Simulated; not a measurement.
Li2NiO2: magnetic orders

The reference is Li2NiO2 (space group P-3m1, No. 164; ferromagnetic; a cell from a computed database, its experimental status unchecked).

```xyz
5
Lattice="3.1358 0.0000 0.0000 -1.5679 2.7157 0.0000 0.0000 0.0000 5.0296" Properties=species:S:1:pos:R:3 pbc="T T T"
Li     0.0000     1.8104     4.2829
Li     1.5679     0.9052     0.7467
Ni     0.0000     0.0000     2.5148
O      1.5679     0.9052     3.6878
O      0.0000     1.8104     1.3418
```

Each order is relaxed in cell and atoms; arrows give the starting signs on the magnetic atoms.

Calculations: PBE, without spin-orbit coupling.

Notes on the quantities. gap character: in this cell's own zone, which can be folded; energy relative to the base: σ→0; to 0.01 eV only: unlike meshes or grids; space group: of the atoms, moments ignored.

| case | band gap | gap character | volume per atom | energy relative to the base | space group |
|---|---|---|---|---|---|
| base | 1.37 eV | – | 8.57 Å³ | 0 meV/atom | P-3m1 (No. 164) |
| ↑↓ start, q = (0, 1/2, 1/2), 10 atoms | 1.26 eV | indirect, Y₂ → A | 8.57 Å³ | +4 meV/atom | – |
| ↑↓ start, q = (0, 0, 1/2), 10 atoms | 1.57 eV | direct at k = (0, 1/4, -1/4) in the run's primitive reciprocal basis | 8.56 Å³ | -1 meV/atom | P-3m1 (No. 164) |
| ↑↓ start, q = (0, 1/2, 0), 10 atoms | … | … | 8.57 Å³ | +4 meV/atom | … |
| non-magnetic | zero | – | 8.59 Å³ | +0.18 eV/atom | P-3m1 (No. 164) |

Question: Some entries are withheld; estimate them.

Answer: 
- ↑↓ start, q = (0, 1/2, 0), 10 atoms, band gap: 1.29 eV
- ↑↓ start, q = (0, 1/2, 0), 10 atoms, gap character: indirect, Γ → A
- ↑↓ start, q = (0, 1/2, 0), 10 atoms, space group: C2/m (No. 12)

Other magnetic orders, which the real material may have, were not ruled out. Whether these cells are dynamically stable was not tested. No Hubbard U is applied, and correlation can decide whether such a compound is a metal. A gap here joins edges of opposite spin (a spin-flip gap). Spin-polarised in the final run: ↑↓ start, q = (0, 1/2, 1/2), 10 atoms, base, ↑↓ start, q = (0, 0, 1/2), 10 atoms and ↑↓ start, q = (0, 1/2, 0), 10 atoms; the other runs are not. Li2NiO2 has a high density of states at the Fermi level and may be magnetic at this level. k-point labels follow each cell's own Brillouin zone.
